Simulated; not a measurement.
**Y₂C (model structure, started from the CdI2 type, P-3m1, No. 164, 3 atoms in the cell)**

The numbers are results of PBEsol (plane waves, PAW), not measurements.

Settings: plane-wave cutoff 520 eV, 18×18×10 k mesh (along the axes of the cell as run), Fermi–Dirac smearing 0.05 eV, scalar-relativistic PAW data made under PBE.

Cell (relaxed at this level):

```cif
data_CY2
_chemical_formula_sum 'C1 Y2'
_space_group_name_H-M_alt 'P 1'
_space_group_IT_number 1
_cell_length_a 3.54486
_cell_length_b 3.54486
_cell_length_c 6.19206
_cell_angle_alpha 90.000
_cell_angle_beta 90.000
_cell_angle_gamma 120.000
loop_
_space_group_symop_operation_xyz
  'x, y, z'
loop_
_atom_site_label
_atom_site_type_symbol
_atom_site_fract_x
_atom_site_fract_y
_atom_site_fract_z
_atom_site_occupancy
C1 C 0.00000 0.00000 0.00000 1
Y1 Y 0.33333 0.66667 0.21626 1
Y2 Y 0.66667 0.33333 0.78374 1
```

```
Property  Value
--------  -----
band gap   none
```

Note: the relaxation could raise the start's symmetry but not lower it, so the cell can be a saddle point.

Spin polarisation and spin–orbit coupling are not included.

Computed values are for the static lattice.

Cost on a shared machine: roughly 2.1 core-minutes.

A model structure was made by putting elements into a prototype or built by hand; it is no filed structure, need not be a known phase, and can be a saddle point held by its symmetry.
